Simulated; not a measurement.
# CH3 on the (000-1) surface of 4H silicon carbide (H on every top atom; a constructed slab, bottom: 1 H on 1 bottom sites), one in a cell of 33 Å², started at the site 'top H'

Host crystal: 4H silicon carbide, with a band gap (PBE, scalar-relativistic without spin-orbit coupling).

The numbers are results of PBE (plane waves to 420 eV, PAW), not measurements.

Model: 44-atom slab, 10.8 Å thick at the start with caps and adatoms under the adsorbate (thin: gaps and levels are the slab's own), 4x4x1 mesh, Fermi-Dirac 0.01 eV, dipole correction, 20 atoms held, the rest relaxed; symmetry of the start imposed; spin-polarised, ending with about 1.0 μB a cell; orders that need a larger cell were not tried, no spin-orbit, no U, no dispersion correction. At the end no host atom but the H it took lies within bonding distance. In PBE it is, or lies within 0.03 eV of, the lowest of the starts that converged.

```json
{
  "energy of the end state, in which the adsorbate took H from the surface and left as CH4, against CH4(g) − ½ H2(g)": "2.06 eV",
  "change_of_the_step_from_the_bottom_to_the_top_vacuum_level_against_the_clean_slab": "0.47 eV",
  "energy_released_by_relaxation": "2.13 eV",
  "height of the binding atom over the mean of the top host atoms left on the surface (without the H that went into CH4)": "5.225 bohr",
  "magnetic_moment_of_the_cell": "1.00 μB",
  "largest_move_of_a_host_atom": "1.68 Å (the surface H that went into CH4)",
  "cost": "roughly 15 core-minutes"
}
```

A negative adsorption energy means that the adsorbate is more stable on the surface than in its reference.
